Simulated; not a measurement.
Cell and atoms of amorphous Si$_{28}$O$_{28}$C$_{14}$:

```xyz
70
Lattice="10.1179 0.0000 0.0000 0.0000 10.1179 0.0000 0.0000 0.0000 10.1179" Properties=species:S:1:pos:R:3 pbc="T T T"
Si     9.1007     9.8892     1.7913
Si     3.9199     1.9383     6.2149
Si     2.0887     2.3715     0.6577
Si     5.0778     8.5477     5.3354
Si     8.0955     9.8063     5.8150
Si     7.0511     1.0095     7.4444
Si     0.8621     5.2054     3.6604
Si     3.2629     0.4037     3.8169
Si     6.9210     3.1882     1.2640
Si     3.4404     4.5121     7.9420
Si     2.6220     7.7611     9.8988
Si     9.9140     8.9590     9.8438
Si     9.3856     2.4162     6.5342
Si     3.7545     3.9478     0.0265
Si     8.6393     7.3327     7.5704
Si     5.9356     4.1284     4.1066
Si     0.6082     5.2209     6.5854
Si     1.4662     1.3260     8.5622
Si     6.1054     1.1393     4.7127
Si     0.3725     1.5437     3.7748
Si     5.5623     1.4973    10.0601
Si     3.5160     0.5422     0.7263
Si     9.0081     4.0180     2.7811
Si     3.2348     5.2241     1.9370
Si     3.6059     7.5277     7.5499
Si     5.6075     6.3622     3.3672
Si     7.2021     8.9351     3.0471
Si     6.0916     5.2764     7.5619
O      5.7235     1.3647     6.4373
O      8.3634     4.0553     1.2439
O      5.0965     6.9985     4.8062
O      6.2844     4.2575     8.8410
O      4.3988     6.3288     2.2677
O      8.7600     8.3843     6.3095
O      9.4022     5.5515     3.2859
O      6.3455     0.6522     8.8488
O      8.8780     8.7366     2.9937
O      4.4853     6.0176     7.8716
O      8.0696     2.3136     7.5384
O      9.6699     4.0128     6.2523
O      3.5104    10.0366     2.2695
O      4.8756     8.4389     6.9846
O      7.2441     6.4393     7.5343
O      0.4506     0.0374     8.9238
O      1.8883     4.8337     7.5326
O      0.9892     7.8332    10.0938
O      1.8238     5.8964     2.5184
O      8.7372     8.1761     8.9683
O      9.9207     6.3516     7.4165
O      0.0671     0.9061     2.2659
O      3.1776     9.3140     9.9460
O      6.6526     7.4198     2.6938
O      0.6330     1.9401     7.2743
O      1.7138     0.7343     4.2838
O      1.2190     5.7534     5.1639
O      3.7148     9.2479     4.7568
C      0.7218     3.3480     3.2443
C      4.4100     1.7856     4.2472
C      7.3266     0.3111     1.9453
C      6.7474     1.4122     1.3348
C      6.5729     9.4547     4.7379
C      7.6011     3.2559     3.7588
C      3.2756     3.5987     2.8793
C      7.7155     2.0066     4.3942
C      5.5153     4.3265     6.0315
C      5.6494     3.5028     9.9391
C      4.3664     3.1104     3.5700
C      4.3476     3.7653     6.4930
C      8.9948     1.3407     4.9827
C      1.9727     3.0118     2.4526
```

Computed with PBE, scalar-relativistic without spin-orbit coupling (plane waves to 420 eV, PAW). In the spin-polarised cell the level spacing at the Fermi energy can part levels of unlike spin.

The cell was made by melting and quenching with the CHGNet potential and then relaxed with DFT. O atoms were pushed apart under 1.9 Å during the dynamics, to hinder bonds among them. The hot cell started wider than the set density and was brought back towards it in steps. It is the lowest in DFT energy of 2 quenches. It is a model cell: composition and starting density were chosen by hand, and all elements were melted together. No dispersion term was used. Its density started from a set value of 2.14 and ended at 2.25 g/cm³. The simulated quench (nominally 200 K/ps over its main leg) is rapid and tends to freeze in more defects than a deposited or slowly cooled glass has. One small periodic cell is one sample of the glass; other quenches scatter about these values. The volume was free in the relaxation, at fixed shape. Stress components on the final sampling reach 1.4 GPa. On a 2×2×2 Γ-centred mesh force components of up to 0.25 eV/Å stay, since the relaxation ran on the zone centre alone.

Bonds are counted up to Si-Si 2.60 Å, Si-O 2.04 Å, Si-C 2.19 Å, O-O 1.58 Å, O-C 1.70 Å, C-C 1.78 Å. Two cations that share two anions don't count as bonded, nor two that share one unless they lie closer than Si-Si 2.38 Å, Si-C 2.00 Å, C-C 1.63 Å.

Question: Give the coordination numbers, mean bond lengths and angles.

Answer: 
The mean coordination of Si is 3.89 (4 with 3, 23 with 4, 1 with 5) and the mean coordination of O comes out as 2.07 (26 with 2, 2 with 3). The mean coordination of C is 3.36 (9 with 3, 5 with 4) and the mean Si-O bond comes out as 1.665 Å (spread 0.052 Å, 57 counted). The mean Si-C bond is 1.908 Å (spread 0.062 Å, 30 counted). The mean Si-Si bond is 2.408 Å (spread 0.087 Å, 11 counted), the mean C-C bond is 1.450 Å (spread 0.067 Å, 8 counted) and the bond angle at Si is mean 107.6°, spread 14.7°. The bond angle at O is mean 132.0°, spread 18.8° and the bond angle at C is mean 114.2°, spread 15.9°.

Question: Which atoms depart from the most common coordination of their element?

Answer: Si2 has 3 (C68 1.90 Å, O29 1.91 Å, C58 2.03 Å); Si11 has 3 (O46 1.65 Å, O51 1.65 Å, Si25 2.56 Å); Si18 has 3 (O53 1.65 Å, O44 1.68 Å, Si3 2.53 Å); Si21 has 5 (O36 1.67 Å, C60 1.83 Å, C66 2.01 Å, Si22 2.39 Å, Si9 2.54 Å); Si25 has 3 (O42 1.66 Å, O38 1.78 Å, Si11 2.56 Å); O29 has 3 (Si6 1.70 Å, Si19 1.78 Å, Si2 1.91 Å); O38 has 3 (Si25 1.78 Å, Si28 1.80 Å, Si10 1.83 Å); C57 has 4 (C70 1.52 Å, Si7 1.91 Å, Si20 1.91 Å, Si23 2.00 Å); C58 has 4 (C67 1.49 Å, Si8 1.85 Å, Si19 1.87 Å, Si2 2.03 Å); C61 has 4 (Si4 1.85 Å, Si19 1.86 Å, Si27 1.88 Å, Si5 1.90 Å); C66 has 4 (O32 1.48 Å, Si9 1.95 Å, Si14 1.96 Å, Si21 2.01 Å); C69 has 4 (C64 1.56 Å, Si13 1.93 Å, Si20 1.93 Å, Si5 2.06 Å).
